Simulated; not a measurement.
```xyz
12
Lattice="3.8986 0.0000 0.0000 0.0000 4.3789 0.0000 0.0000 0.0000 28.7405" Properties=species:S:1:pos:R:3 pbc="T T T"
Ge     0.9747     0.4546     7.5728
Se     2.9240     2.2022     7.6709
Se     0.9747     0.0210    10.0703
Ge     2.9240     2.6601    10.2030
Ge     0.9747     1.7272    12.9920
Se     2.9240     4.3874    13.2172
Se     0.9747     2.1980    15.5232
Ge     2.9240     3.9166    15.7485
Ge     0.9747     0.4706    18.5375
Se     2.9240     2.2105    18.6701
Se     0.9747     0.0127    21.0696
Ge     2.9240     2.6441    21.1677
```

No spin polarisation.

Level of theory: plane-wave PAW DFT at the PBE-D3(BJ) level (unnamed code 420 eV), spin-orbit coupling left out. k-mesh 9×8×1 (Γ-centred); smearing 0.05 eV (Fermi–Dirac). The cell is a slab with vacuum along z.

Q: What is the computed layer's space group (with vacuum)?

A: Pmn2_1 (No. 31).

Q: Predict the band gap.

A: 0.96 eV.

Q: Estimate the smallest direct gap.

A: 1.01 eV.

No phonon test of stability was made. The cell was made from GeSe in the GeS type structure (space group Pnma, No. 62; layered, stacked along the Cartesian x axis) by this change: a free-standing slab of 3 layers (12 atoms, 4 a layer) is cut normal to the stacking axis, with 15 Å of vacuum and the in-plane cell relaxed. The D3 term's C6 switches between coordination references near this geometry, which can add small steps to energies.
